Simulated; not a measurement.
Terminations of the (110) surface of bcc Nb, measured from the surface 'clean 1x1'. Atoms come from or go to: Al: fcc Al, Bi: rhombohedral Bi, Cr: bcc Cr, antiferromagnetic, Ga: alpha gallium, Ir: fcc Ir, Nb: bcc Nb, Pb: fcc Pb, Pd: fcc Pd, Se: trigonal Se, Zn: hcp Zn. ΔE is the energy of forming the row's surface from that one (negative: more stable at these reservoirs); the vacuum level's shift is aligned on the shared bottom. No zero-point or thermal terms. These are constructed structures in small cells; real faces may alloy, dewet or reconstruct in larger ones, and not all known structures of the face are among them. Slabs of six metal planes, plus any layer added on top, Fermi-Dirac smearing of 0.1 eV. Bottom of the slabs: a bare face, its two planes held. Relaxed from the named starts with such symmetry as they have, on meshes of like density; energies extrapolated to zero smearing; no spin-orbit coupling, no U. Spin-polarised runs, if any, are marked in brackets, and their order is one that fits the cell; the others ran without spin. A dash marks a value that is undefined for that row (no clear gap, or no work function of a gapped slab) or was not read reliably on its mesh.

Method: PBE (plane waves to 420 eV, PAW).

```
surface                                                                                                 atoms added per 1x1  ΔE per 1x1 (eV)  shift of the vacuum level (eV)  work function (eV)
------------------------------------------------------------------------------------------------------  -------------------  ---------------  ------------------------------  ------------------
a layer of Cr in place of the second plane [spin start, no net moment]                                         +1 Cr, -1 Nb             0.37                           -0.05                4.44
p(2x2) layer of Se, one a cell, on the site that continues the host's stacking                                     +0.25 Se            -0.79                            0.33                4.82
a pseudomorphic layer of Al in the host's stacking                                                                    +1 Al            -0.67                           -0.22                4.28
a layer of Pd in place of the second plane                                                                     -1 Nb, +1 Pd              [?]                            0.15                4.64
a pseudomorphic layer of Ir in the host's stacking                                                                    +1 Ir            -0.32                            0.23                4.72
one row in 3 of the top plane missing                                                                             -0.333 Nb             0.30                           -0.74                3.76
a pseudomorphic layer of Pd in the host's stacking                                                                    +1 Pd              [?]                           -0.20                4.29
a layer of Zn in place of the second plane                                                                     -1 Nb, +1 Zn              [?]                            0.38                4.88
a cell of two sites (a+b, b-a) layer of Pb, one a cell, on the site that continues the host's stacking              +0.5 Pb            -0.41                           -0.15                4.33
p(2x2) layer of Bi, one a cell, on the site that continues the host's stacking                                     +0.25 Bi            -0.34                            0.07                4.57
one row in 4 of the top plane missing                                                                              -0.25 Nb              [?]                           -0.50                3.99
a cell of two sites (a+b, b-a) layer of Ga, one a cell, on the site that continues the host's stacking              +0.5 Ga            -0.25                           -0.40                4.08
```

Problem. Complete the blanks.

Solution. 
- a layer of Pd in place of the second plane, ΔE per 1x1 (eV): -0.18
- a pseudomorphic layer of Pd in the host's stacking, ΔE per 1x1 (eV): -0.97
- a layer of Zn in place of the second plane, ΔE per 1x1 (eV): 0.41
- one row in 4 of the top plane missing, ΔE per 1x1 (eV): 0.20
